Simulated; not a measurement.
Base system: MgTe in the zinc blende structure (space group F-43m, No. 216; a = 6.5094 Å). Axes: x, y, z lie along the cube axes.

Level of theory: PBE, PAW, 420 eV (no spin-orbit coupling).

Strains are applied to the cell and any free atomic positions relax; under biaxial strain the out-of-plane vector relaxes too.

One change was made to it. Results:

```tsv
quantity	base	after
pressure (mean of the normal stresses, compression positive)	-0.1 kbar	1.2 kbar
valence-band top at Γ (three highest levels, from the VBM)	0.00, 0.00, 0.00 eV	0.00, 0.00, -0.03 eV
electron mass	0.17 mₑ (at Γ)	0.17 mₑ (at Γ)
```

Problem. Which of these changes matches the shifts?
A. biaxial strain +2.00 %, plane normal [001], relaxed out of plane
B. biaxial strain −0.50 %, plane normal [001], relaxed out of plane
C. biaxial strain −3.00 %, plane normal [001], relaxed out of plane

Solution. B, biaxial strain −0.50 %, plane normal [001], relaxed out of plane. For comparison, the valence-band top at Γ in the other runs: biaxial strain −3.00 %, plane normal [001], relaxed out of plane gives 0.00, 0.00, -0.21 eV; biaxial strain +2.00 %, plane normal [001], relaxed out of plane gives 0.00, -0.12, -0.12 eV.

With Te present, leaving out spin-orbit coupling can change the band edges. The levels and masses belong to the bands next to the band gap. Effective masses come from finite differences of ±0.01 Å⁻¹. Stability against distortions was not tested.
